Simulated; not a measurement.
Results of PBEsol-D3(BJ) (PAW) for MgO2H2 (P-3m1, No. 164).

Settings: plane-wave cutoff 520 eV, 12×12×8 k mesh (along the axes of the cell as run), Fermi–Dirac smearing 0.01 eV, scalar-relativistic PAW data made under PBE.

Equation-of-state points:

```csv
V (Å³/atom),E − E_lowest (meV/atom),P (GPa)
7.278,2.62,2.929
7.430,0.61,1.363
7.582,0.00,-0.007
7.733,0.57,-1.166
7.885,2.15,-2.133
```

Question: What bulk modulus B0 and pressure derivative B′ does a third-order Birch–Murnaghan fit give?

Answer: V0 = 7.580 Å³/atom, B0 = 62.6 GPa, B′ = 7.0 (fit to the energies at full precision).

Shape and atoms are relaxed at each volume.

Note: the volume lies 7 % below that of the published cell; the bulk modulus comes from volumes at which shape and atoms were relaxed.

Computed values are for the static lattice.
